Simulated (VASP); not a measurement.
## BN: energy against volume

BN (zinc blende, F-43m, 5.869 Å³/atom and stress up to 0.28 GPa in the relaxed cell, cube axes along x, y and z) under an equal strain ε along all three axes. PBEsol in VASP (plane waves, PAW), 600 eV, 14×14×14 Γ-centred mesh, Gaussian smearing 0.05 eV; ions are relaxed, or left where forces stay under 0.02 eV/Å, within the symmetry of each cell.

Here V stands for volume and E for E less E0.

```
volume (Å³/atom)  E less E0 (meV/atom)  pressure (GPa)
----------------  --------------------  --------------
5.524                            27.49           25.90
5.609                            15.37           18.77
5.695                             6.81           12.04
5.781                             1.76            5.70
5.869                             0.00           -0.28
5.957                             1.44           -5.91
6.047                             5.97          -11.21
6.137                            13.44          -16.20
6.228                            23.74          -20.89
6.413                                ?               ?
```

Using the third-order Birch-Murnaghan form, a cubic in V^(-2/3), estimate the missing E at V = 6.413 from the other rows, showing the fit.

With u = V^(-2/3) - 0.307, the rows have u = 0.013010, 0.009769, 0.006572, 0.003455, 0.000343, -0.002691, -0.005718, -0.008671, -0.011584. Least squares gives E = 0.004 - 72.69·u + 169381·u² - 106068·u³. Residuals (row less fit): -0.004, 0.010, -0.002, -0.010, 0.001, 0.012, -0.007, 0.001, 0.000; standard error 0.009 (degrees of freedom: 5). Its minimum lies at u = 0.000215, so V0 = (0.307215)^(-3/2) = 5.873. There d²E/du² = 338600, so B0 = (4/9) × 5.873^(-7/3) × 338600 × 0.160218 = 388 GPa (the last factor turns the table's units into GPa). At the withheld row, u = -0.017293, so E = 0.004 - 72.69 × (-0.017293) + 169381 × (-0.017293)² - 106068 × (-0.017293)³ = 52.463 meV/atom. The calculation gives 52.37 meV/atom, 0.093 meV/atom below the prediction (0.2 % of the range of E in the table). The row lies outside the fitted rows, so this is an extrapolation. From the scatter of the fitted rows alone, a prediction at this place has a standard error of 0.038 meV/atom, so the miss is 2.4 times that.

Other structures, which can take over under pressure, weren't tried. The same form fitted to the pressure column gives B0' = 3.7. Rows are the converged runs of the series near zero and its far end; series whose fitted rows scatter by over a few per cent of the range, as at a crossing or softening among them, aren't shown in this form.
